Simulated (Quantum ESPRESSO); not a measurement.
## Short convergence ladders for Ni3Ge (P4mm, 4 atoms in the cell)

```
CELL_PARAMETERS angstrom
      3.54092     0.00000     0.00000
      0.00000     3.54092     0.00000
      0.00000     0.00000     3.54092
ATOMIC_POSITIONS crystal
  Ni 0.50000 0.00000 0.50000
  Ni 0.01412 0.50000 0.50000
  Ni 0.50000 0.50000 0.00000
  Ge 0.00000 0.00000 0.00000
```

Base method: PBEsol, PSlibrary ultrasoft (PBE) pseudopotentials (plane waves; Quantum ESPRESSO).

Base settings: ecutwfc = 50 Ry; ecutrho = 300 Ry; occupations = smearing; smearing = gaussian; degauss = 0.0073499 Ry; input_dft = pbesol; potentials = {Ni: Ni.pbe-n-rrkjus_psl.1.0.0.UPF, Ge: Ge.pbe-n-rrkjus_psl.1.0.0.UPF}; K_POINTS = automatic 3 3 3 0 0 0; conv_thr = 1e-09 Ry; mixing_beta = 0.7.

The count of work is k-points × plane waves × bands × iterations; it is no time. 

**The cutoff for other potential files**

Level: DFT, PBEsol, plane waves, SSSP 1.1.2 efficiency (PBE) pseudopotentials.

In this ladder: pseudopotentials = {Ni: ni_pbe_v1.4.uspp.F.UPF, Ge: ge_pbe_v1.4.uspp.F.UPF}. Moved along: ecutrho.

The second cell is the first with its lattice scaled by 0.98.

The mesh stays at the base's, so the ladder's end is converged at best in this setting alone.

Only quantities that move along the ladder and can be compared are tabulated.

```csv
ecutwfc,free energy less the last step's (meV/atom),energy of the compressed cell less the first (meV/atom),pressure (GPa),largest difference of a force vector from the last step's (eV/Å),count of work / last
22 Ry,21615.55,-34.90,-1393.88,2.137,0.091
28 Ry,3311.64,-77.84,-293.96,0.275,0.15
35 Ry,260.41,16.43,-36.36,0.009,0.21
42 Ry,18.05,21.31,-3.48,0.001,0.27
50 Ry,9.88,21.51,-1.79,0.000,0.36
60 Ry,6.01,21.44,-1.74,0.000,0.47
75 Ry,4.21,21.41,-1.74,0.000,0.65
100 Ry,0.00,21.42,-1.72,0.000,1.0
```

Coarsest ecutwfc that holds the energy of the compressed cell less the first within 2 meV/atom of the last step, with all finer ones: 42 Ry, at 0.27 of the last step's count of work; the step before is off by 5.0 meV/atom.

Coarsest ecutwfc that holds the forces within 0.005 eV/Å of the last step, with all finer ones: 42 Ry, at 0.27 of the last step's count of work; the step before is off by 0.009 eV/Å.

Coarsest ecutwfc that holds the free energy within 5 meV/atom: not settled: the last two steps still differ by 4.2 meV/atom, over half the tolerance, so the ladder does not show it.

At the lowest cutoff the pressure lies 1390 GPa under the last step's, the usual sign of Pulay stress in an incomplete plane-wave basis.

**The relaxed cell against the cutoff**

On Ni3Ge (Pm-3m, 4 atoms in the cell): atoms on their sites.

In this ladder: calculation = vc-relax; tprnfor = default; tstress = default. Moved along: ecutrho.

The mesh stays at the base's, so the ladder's end is converged at best in this setting alone.

Only quantities that move along the ladder and can be compared are tabulated.

| ecutwfc | relaxed volume (Å³/atom) | relaxation steps |
|---|---|---|
| 25 Ry | 9.772 | 3 |
| 30 Ry | 10.795 | 3 |
| 35 Ry | 11.117 | 2 |
| 42 Ry | 11.033 | 2 |
| 50 Ry | 11.074 | 2 |
| 60 Ry | 11.125 | 1 |
| 75 Ry | 11.114 | 1 |
| 100 Ry | 11.123 | 1 |

Coarsest ecutwfc that holds the relaxed volume within 0.056 Å³/atom of the last step, with all finer ones: 50 Ry; the step before is off by 0.090 Å³/atom.

At the lowest cutoff the cell relaxes to a volume 12 % smaller than at the highest.

On the base run: the starting cell comes from a database of computed structures (which also holds hypothetical and non-ambient phases and stackings), without a prior relaxation at this level. Its lattice was rescaled by up to half a per cent. One atom was moved a little off its site on purpose. Spin polarisation is off. Without a gap this mesh is coarse (it stands for a supercell whose shortest vector is 11 Å).
